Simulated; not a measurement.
# How the polycrystal shear modulus of wurtzite BN (high-pressure phase) moves with the method

No measured value is used here.

```
level (code)      value (GPa)  cell (Å³/atom)
----------------  -----------  --------------
LDA              404            5.76
PBE                ?            5.97
PBEsol           389            5.88
r²SCAN           405            5.90
HSE06            413            5.83
LC-ωPBE            ?            5.80
```

Problem. Some entries are withheld; supply them.

Solution. 
- PBE, value (GPa): 382
- LC-ωPBE, value (GPa): 421

Each level is taken at its own relaxed cell. Cutoffs and k meshes differ between the levels. The program's density-functional and Hartree–Fock values are scalar-relativistic unless marked +SOC, with PAW data made under PBE.
